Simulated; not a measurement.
Hypothetical R-3 C, carrier doping

The parent structure is C (space group R-3, No. 148; a = 6.357 Å, c = 3.873 Å (hexagonal axes); a hypothetical phase, not in the database extracts checked).

Carriers are added at fixed cell with a uniform background, and the atoms are relaxed at each doping, so the gap changes include their shifts; the Fermi–Dirac width is that of 300 K.

Calculations: unnamed code, PBE, PAW, cutoff 420 eV, no SOC.

Notes on the quantities. Fermi level from band edge: Fermi level relative to the doped band's edge (positive inside the band; to 0.05 eV).

| change | Fermi level from band edge | gap between the host's bands | gap character |
|---|---|---|---|
| undoped | – | 3.43 eV | indirect, T → L |
| electrons 2.0×10^21 cm⁻³ | +0.35 eV | 3.40 eV | indirect, T → L |
| electrons 3.0×10^21 cm⁻³ | +0.45 eV | 3.38 eV | indirect, T → L |
| electrons 1.0×10^22 cm⁻³ | +0.80 eV | 3.26 eV | indirect, T → L |
| electrons 2.0×10^22 cm⁻³ | +1.00 eV | 2.99 eV | indirect, T → L |
| holes 2.0×10^21 cm⁻³ | … | 3.38 eV | indirect, T → L |
| holes 3.0×10^21 cm⁻³ | +0.65 eV | 3.36 eV | indirect, T → L |
| holes 1.0×10^22 cm⁻³ | +1.15 eV | … | indirect, T → L |
| holes 2.0×10^22 cm⁻³ | +1.65 eV | 2.44 eV | … |

### Question
Complete the table.

### Answer

- holes 2.0×10^21 cm⁻³, Fermi level from band edge: +0.50 eV
- holes 1.0×10^22 cm⁻³, gap between the host's bands: 3.25 eV
- holes 2.0×10^22 cm⁻³, gap character: direct at T

Carriers are added with a uniform compensating background; total energy and stress of such cells depend on the potential's zero and are not compared; many-body gap narrowing is missing at this level. Semilocal Kohn–Sham gaps tend to fall short of experiment. No phonon test of stability was made.
